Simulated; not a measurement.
Band-edge transport in semiconductors and insulators: FeS2 (Pnnm) under several functionals (unnamed code with spin-orbit coupling). The PBE cell:

```xyz
6
Lattice="4.4389 0.0000 0.0000 0.0000 5.4095 0.0000 0.0000 0.0000 3.3896" Properties=species:S:1:pos:R:3 pbc="T T T"
Fe     2.2194     2.7048     1.6948
Fe     0.0000     0.0000     0.0000
S      1.3039     4.7343     1.6948
S      3.1350     0.6752     1.6948
S      3.5234     3.3800     0.0000
S      0.9155     2.0295     0.0000
```

```tsv
Functional	cell relaxed with	volume (Å³/atom)	band gap	electron conductivity mass	hole conductivity mass	Seebeck coefficient, n-type 1e19 cm⁻³
PBE	PBE	13.57	0.85 eV	1.85 mₑ	1.80 mₑ	-460 μV/K
PBEsol	PBEsol	12.98	0.88 eV	1.78 mₑ	1.47 mₑ	-472 μV/K
```

For the band gap, PBE gives 0.85 eV and PBEsol 0.88 eV: PBE lies 4 % below.

The PBE and PBEsol rows stand on cells whose volumes differ by 4.5 %, so the difference holds the effect of the cell as well as that of the functional.

Masses are for dilute carriers at 300 K, harmonic means over directions unless an axis is named. Seebeck coefficients are for the stated density at 300 K, with one relaxation time for all states and whether or not that doping can be reached.

Formula and space group known from diffraction (Crystallography Open Database), not checked to be the room-temperature form: FeS2 (Pnnm). Treated as nonmagnetic, magnetic states not searched for: FeS2 (Pnnm).
